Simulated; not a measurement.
## La2O3 under a change: electrons 7.0×10^21 cm⁻³

Take La$_{2}$O$_{3}$ (space group P-3m1, No. 164; a = 3.9404 Å, c = 6.1883 Å) as the base.

One thing is altered: electron doping at 7.0×10^21 cm⁻³ (0.582 per cell), with a uniform compensating background at fixed cell and a 300 K Fermi–Dirac width.

Level of theory: Kohn–Sham DFT with the PBE functional, run with PAW and 420 eV plane waves, no spin-orbit coupling, earlier PAW set. k-mesh 14×14×8 (Γ-centred); smearing 0.0259 eV (Fermi–Dirac).

| quantity | base | changed | shift |
|---|---|---|---|
| gap between the host's bands | 3.83 eV | 3.78 eV | -0.05 eV |
| gap character | indirect, L → M | indirect, H–A (21 % along) → K | – |
| Fermi level relative to the doped band's edge (positive inside the band; to 0.05 eV) | – | +0.30 eV | – |

Carriers are added with a uniform compensating background; total energy and stress of such cells depend on the potential's zero and are not compared; many-body gap narrowing is missing at this level. No phonon test of stability was made.
